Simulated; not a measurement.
**A computed series for HfO2: alloy series**

Consider HfO2 in the fluorite structure (space group Fm-3m, No. 225; a = 5.098 Å).

The other end (x = 1) is ZrO2 in the fluorite structure (space group Fm-3m, No. 225): 11.16 Å³/atom, gap 3.32 eV; this end may not be an ambient phase.

Zr replaces a fraction x of Hf; each row is one arrangement (x, atoms in the cell, starting space group or random), fully relaxed.

Calculations: PBE (PAW; 420 eV plane waves; without spin-orbit coupling).

```tsv
Zr fraction x	volume per atom (Å³/atom)
0	11.039
0.25 (I4/mmm, 12 atoms)	11.068
0.25 (Pm-3m, 12 atoms)	11.068
0.25 (Cmmm, 12 atoms)	11.068
0.333 (I4/mmm, 9 atoms)	11.078
0.333 (P-3m1, 9 atoms)	11.078
0.5 (I4_1/amd, 12 atoms)	?
0.667 (Immm, 9 atoms)	11.118
0.75 (P4/mmm, 12 atoms)	11.128
1	11.158
```

Problem. Fit V(x) = (1 − x) V(0) + x V(1) − b x(1 − x) with the ends held (b = 0 is Vegard's rule) to the rows shown and predict the withheld row.

Solution. Least squares on the printed values gives b = 0.00 Å³/atom, against 11.098 Å³/atom from the straight line alone (largest residual 0.000 Å³/atom); this predicts 11.098 Å³/atom, and the run gives 11.098 Å³/atom, in agreement.

Each cell is one ordered arrangement of few atoms, which overstates ordering effects compared with a random alloy. Spin-orbit coupling, missing from the scalar runs, can matter with Hf. Stability against distortions was not tested. This is not the structure that HfO2 has at room temperature and ambient pressure. This is not the structure that ZrO2 has at room temperature and ambient pressure.
